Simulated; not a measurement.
The reference is TiSi2 (space group Fddd, No. 70; a = 4.806 Å, b = 8.265 Å, c = 8.565 Å). Axes: x, y, z lie along a, b, c of the conventional cell.

Calculations: PBE/PAW, scalar-relativistic without spin-orbit coupling, earlier PAW set.

Strains are applied to the cell and any free atomic positions relax; under biaxial strain the out-of-plane vector relaxes too; under stress the whole cell relaxes.

One change was made to it. Results:

| quantity | base | after |
|---|---|---|
| energy relative to the base (free energy F) | 0 meV/atom | +5.4 meV/atom |
| shortest interatomic distance | 2.534 Å | 2.515 Å |

Q: Name the change that was made.
A) uniaxial stress, 2 GPa tension along x
B) uniaxial strain ε_zz = −0.66 %
C) biaxial strain −0.52 %, plane normal [001], relaxed out of plane
D) isotropic strain +4.09 %
E) strain tensor (xx, yy, zz, yz, xz, xy) = (+1.14, +0.24, −0.47, −1.09, +0.93, +0.52) %

A: E, strain tensor (xx, yy, zz, yz, xz, xy) = (+1.14, +0.24, −0.47, −1.09, +0.93, +0.52) %. For comparison, the energy relative to the base in the other runs: biaxial strain −0.52 %, plane normal [001], relaxed out of plane gives +0.8 meV/atom; uniaxial stress, 2 GPa tension along x gives +0.6 meV/atom; isotropic strain +4.09 % gives +83 meV/atom; uniaxial strain ε_zz = −0.66 % gives +0.7 meV/atom.

Without a gap, meshes like the base's 13×13×13 leave anisotropic stresses uncertain by several tenths of a GPa, and small strain energies with them. Beyond what the load breaks, stability against distortions was not tested. All final runs are without spin polarisation.
